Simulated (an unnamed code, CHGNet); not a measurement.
For WTe2 (P6₃/mmc, No. 194, 6 atoms in the cell; start mp-1019322; a measured phase of this formula has another space group), the machine-learned potential CHGNet 0.3.0 (trained on PBE and PBE+U data) gives:

```
Item                   Value
------------------  --------
lattice constant a   3.570 Å
c axis length       14.863 Å
```

Task: What does PBE-D3(BJ) (unnamed code, PAW) give for the same quantities?

Result: 
- lattice constant a: 3.500 Å (falls by 2.0 %)
- lattice parameter c: 13.736 Å (shrinks by 7.6 %)

Changes are worked out from the printed values.

Unless a cell is named, each level is at its own relaxed cell (CHGNet 0.3.0 27.34, PBE-D3(BJ) 24.29 Å³/atom).

Levels without +SOC leave out spin–orbit coupling, which shifts energies and cells of such heavy elements.

Caveats: a distance lies near a switch of the dispersion term, which can move the cell (PBE-D3(BJ)); the relaxation could not lower the start's symmetry, so the cell can be a saddle point above a distorted one (CHGNet 0.3.0, PBE-D3(BJ)). The unnamed code's density-functional and Hartree–Fock values are scalar-relativistic unless marked +SOC, with PAW data made under PBE.

A start named mp-… is a Materials Project structure, which need not be a measured phase.
